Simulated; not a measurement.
Results of PBE0 (plane waves, PAW) for MgO2H2 (P-3m1, No. 164).

Run with plane-wave cutoff 460 eV, 9×9×6 k mesh (along the axes of the cell as run), Fermi–Dirac smearing 0.01 eV, scalar-relativistic PAW data made under PBE.

Computed at the level's own relaxed cell.

```yaml
crystal:
  lattice:
    - [1.57478, -2.72759, 0.00000]
    - [1.57478, 2.72759, 0.00000]
    - [0.00000, 0.00000, 4.77397]
  atoms:
    - { symbol: Mg, position: [0.00000, 0.00000, 0.00000] }
    - { symbol: H, position: [0.33333, 0.66667, 0.41719] }
    - { symbol: H, position: [0.66667, 0.33333, 0.58281] }
    - { symbol: O, position: [0.33333, 0.66667, 0.21686] }
    - { symbol: O, position: [0.66667, 0.33333, 0.78314] }
```

Q: List the 11 lowest band energies at Γ above −25 eV (eV, relative to the valence band maximum), grouping those that round alike.

A: At Γ: -19.72, -18.50, -7.15, -3.37, -0.74 (×2), 0.00 (×2), 6.92, 11.14, 15.48.

Note: the run warned that its exchange threshold was loose for the stress.
